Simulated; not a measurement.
**A computed series for CdS: response to strain**

Start from CdS in the zinc blende structure (space group F-43m, No. 216).

```
CdS
1.0
    0.00000     2.91212     2.91212
    2.91212     0.00000     2.91212
    2.91212     2.91212     0.00000
Cd S
1 1
Direct
  0.00000   0.00000   0.00000
  0.25000   0.25000   0.25000
```

Cartesian axes are those of the cell as printed.

Strains are applied to the cell and any free atomic positions relax.

Computed with PBEsol (PAW; 420 eV plane waves; no SOC).

Notes on the quantities. pressure: mean of the normal stresses, compression positive; energy relative to the base: free energy F.

```
variant                          pressure  band gap  energy relative to the base
------------------------------  ---------  --------  ---------------------------
base                             0.00 GPa   1.01 eV                   0 meV/atom
uniaxial strain ε_zz = −3.00 %   1.98 GPa   1.01 eV                +5.3 meV/atom
uniaxial strain ε_zz = −1.00 %   0.63 GPa   1.01 eV                +0.6 meV/atom
uniaxial strain ε_zz = −0.50 %   0.31 GPa   1.01 eV                +0.1 meV/atom
uniaxial strain ε_zz = +0.50 %  -0.30 GPa   1.00 eV                +0.1 meV/atom
uniaxial strain ε_zz = +1.00 %  -0.60 GPa   0.98 eV                +0.6 meV/atom
uniaxial strain ε_zz = +1.50 %  -0.89 GPa   0.97 eV                +1.3 meV/atom
uniaxial strain ε_zz = +2.00 %  -1.17 GPa   0.95 eV                +2.3 meV/atom
uniaxial strain ε_zz = +2.50 %  -1.45 GPa   0.94 eV                +3.5 meV/atom
uniaxial strain ε_zz = +3.00 %  -1.72 GPa   0.92 eV                +5.0 meV/atom
```

No phonon test of stability was made.
